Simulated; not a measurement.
A structure of (Si,Ge) alloy cell Ge3Si (hexagonal diamond (lonsdaleite) start) off equilibrium:

```yaml
crystal:
  lattice:
    - [2.00001, -10.38977, -6.61282]
    - [-1.99963, 10.38928, -6.61194]
    - [9.99560, 3.46278, 6.61222]
  atoms:
    - { symbol: Ge, position: [0.63553, 0.46977, 0.17013] }
    - { symbol: Ge, position: [0.38843, 0.59218, 0.04535] }
    - { symbol: Si, position: [0.89423, 0.09293, 0.04708] }
    - { symbol: Ge, position: [0.38630, 0.09441, 0.54116] }
    - { symbol: Si, position: [0.63167, 0.71620, 0.41587] }
    - { symbol: Si, position: [0.13004, 0.21499, 0.41060] }
    - { symbol: Ge, position: [0.38611, 0.84567, 0.29533] }
    - { symbol: Ge, position: [0.88826, 0.34641, 0.29283] }
    - { symbol: Ge, position: [0.13767, 0.97199, 0.17028] }
    - { symbol: Ge, position: [0.63618, 0.21597, 0.91130] }
    - { symbol: Ge, position: [0.37796, 0.33788, 0.78929] }
    - { symbol: Ge, position: [0.63351, 0.96676, 0.66846] }
    - { symbol: Ge, position: [0.13039, 0.46026, 0.66528] }
    - { symbol: Ge, position: [0.88258, 0.59394, 0.53773] }
    - { symbol: Ge, position: [0.13348, 0.71951, 0.91581] }
    - { symbol: Si, position: [0.88372, 0.84736, 0.78922] }
    - { symbol: Si, position: [0.36492, 0.03176, 0.33475] }
    - { symbol: Si, position: [0.11636, 0.15833, 0.21162] }
    - { symbol: Ge, position: [0.62413, 0.66505, 0.21504] }
    - { symbol: Ge, position: [0.11392, 0.65327, 0.70526] }
    - { symbol: Ge, position: [0.35756, 0.27964, 0.57841] }
    - { symbol: Ge, position: [0.86134, 0.78408, 0.58162] }
    - { symbol: Ge, position: [0.12051, 0.40721, 0.45881] }
    - { symbol: Ge, position: [0.61830, 0.90649, 0.46030] }
    - { symbol: Si, position: [0.86413, 0.53066, 0.33205] }
    - { symbol: Ge, position: [0.36663, 0.78221, 0.08493] }
    - { symbol: Ge, position: [0.11098, 0.90935, 0.95630] }
    - { symbol: Ge, position: [0.36599, 0.53236, 0.83334] }
    - { symbol: Ge, position: [0.86851, 0.03560, 0.83737] }
    - { symbol: Si, position: [0.61372, 0.15382, 0.70324] }
    - { symbol: Ge, position: [0.86559, 0.27499, 0.08211] }
    - { symbol: Ge, position: [0.61256, 0.40464, 0.95753] }
    - { symbol: Ge, position: [0.54575, 0.21463, 0.33040] }
    - { symbol: Si, position: [0.29381, 0.33954, 0.21062] }
    - { symbol: Si, position: [0.80680, 0.85159, 0.21499] }
    - { symbol: Ge, position: [0.30425, 0.84093, 0.70624] }
    - { symbol: Ge, position: [0.54907, 0.46709, 0.58104] }
    - { symbol: Ge, position: [0.04817, 0.97245, 0.58053] }
    - { symbol: Si, position: [0.30610, 0.59461, 0.46210] }
    - { symbol: Ge, position: [0.80894, 0.09453, 0.46256] }
    - { symbol: Ge, position: [0.04898, 0.71587, 0.33350] }
    - { symbol: Ge, position: [0.55627, 0.97041, 0.08486] }
    - { symbol: Ge, position: [0.29772, 0.09669, 0.95447] }
    - { symbol: Ge, position: [0.55249, 0.72179, 0.83174] }
    - { symbol: Si, position: [0.05185, 0.21629, 0.83344] }
    - { symbol: Ge, position: [0.80213, 0.33657, 0.70604] }
    - { symbol: Ge, position: [0.05254, 0.46570, 0.08466] }
    - { symbol: Ge, position: [0.79986, 0.59565, 0.95789] }
    - { symbol: Ge, position: [0.44178, 0.28383, 0.16722] }
    - { symbol: Ge, position: [0.19877, 0.40073, 0.04154] }
    - { symbol: Ge, position: [0.70706, 0.91015, 0.04495] }
    - { symbol: Ge, position: [0.19778, 0.90802, 0.54242] }
    - { symbol: Ge, position: [0.44538, 0.53144, 0.41272] }
    - { symbol: Si, position: [0.95213, 0.03660, 0.41389] }
    - { symbol: Ge, position: [0.20100, 0.65567, 0.29653] }
    - { symbol: Ge, position: [0.70186, 0.15945, 0.29587] }
    - { symbol: Ge, position: [0.94708, 0.78566, 0.16948] }
    - { symbol: Ge, position: [0.44798, 0.03293, 0.91526] }
    - { symbol: Si, position: [0.19034, 0.15598, 0.78816] }
    - { symbol: Si, position: [0.44731, 0.77862, 0.66236] }
    - { symbol: Si, position: [0.95115, 0.27641, 0.67151] }
    - { symbol: Ge, position: [0.69806, 0.40458, 0.54046] }
    - { symbol: Ge, position: [0.94626, 0.52897, 0.91560] }
    - { symbol: Ge, position: [0.70011, 0.66095, 0.78854] }
```

Method: PBE (plane waves to 420 eV, PAW). Spin–orbit coupling is left out. Its k-point mesh 3×3×2, Fermi–Dirac width 0.01 eV.

Question: What forces act on the atoms (eV/Å, in the order given), and what is the pressure?

Answer: 
```csv
atom,Fx,Fy,Fz
Ge1,0.032,-0.172,-0.195
Ge2,-0.096,0.076,-0.149
Si3,-0.086,0.183,-0.151
Ge4,-0.084,-0.096,-0.123
Si5,0.012,0.051,-0.283
Si6,0.067,-0.039,-0.205
Ge7,-0.086,0.097,-0.185
Ge8,-0.027,0.140,-0.038
Ge9,0.066,0.043,-0.148
Ge10,-0.062,0.011,-0.131
Ge11,0.025,0.010,-0.114
Ge12,-0.067,0.127,-0.111
Ge13,0.097,0.085,-0.098
Ge14,0.008,-0.172,-0.126
Ge15,0.004,-0.108,-0.094
Si16,0.105,-0.142,-0.027
Si17,-0.057,-0.034,0.130
Si18,-0.005,-0.039,0.130
Ge19,0.026,0.088,0.130
Ge20,0.015,0.114,0.103
Ge21,0.014,-0.052,0.077
Ge22,0.006,0.074,0.228
Ge23,-0.045,-0.005,0.126
Ge24,-0.018,-0.142,0.159
Si25,0.010,0.031,0.137
Ge26,-0.063,0.034,0.129
Ge27,-0.111,-0.053,0.164
Ge28,0.095,0.037,0.099
Ge29,0.082,-0.115,0.158
Si30,0.147,0.070,0.187
Ge31,0.008,-0.028,0.069
Ge32,-0.002,-0.026,0.037
Ge33,0.068,-0.079,-0.041
Si34,-0.085,-0.138,-0.282
Si35,-0.079,-0.144,-0.053
Ge36,-0.004,0.029,-0.002
Ge37,0.055,-0.035,-0.120
Ge38,0.050,-0.074,-0.185
Si39,0.014,0.116,-0.092
Ge40,0.008,0.078,-0.094
Ge41,-0.006,0.064,-0.018
Ge42,0.007,0.096,-0.073
Ge43,-0.097,-0.055,-0.089
Ge44,-0.058,-0.025,-0.011
Si45,-0.050,0.042,-0.201
Ge46,0.021,0.038,-0.056
Ge47,-0.047,0.007,-0.168
Ge48,-0.027,-0.048,-0.042
Ge49,0.022,0.002,0.116
Ge50,-0.003,0.070,0.091
Ge51,-0.010,0.075,0.131
Ge52,0.004,-0.042,0.126
Ge53,0.017,-0.014,0.080
Si54,0.003,0.004,0.216
Ge55,-0.009,-0.025,0.133
Ge56,-0.064,0.008,0.101
Ge57,-0.004,-0.035,0.131
Ge58,0.059,-0.071,0.144
Si59,0.073,-0.057,0.062
Si60,0.112,0.062,0.120
Si61,-0.070,0.028,0.004
Ge62,-0.032,0.041,0.108
Ge63,0.105,0.051,0.039
Ge64,0.018,-0.017,0.041
```

Pressure: -0.15 GPa.
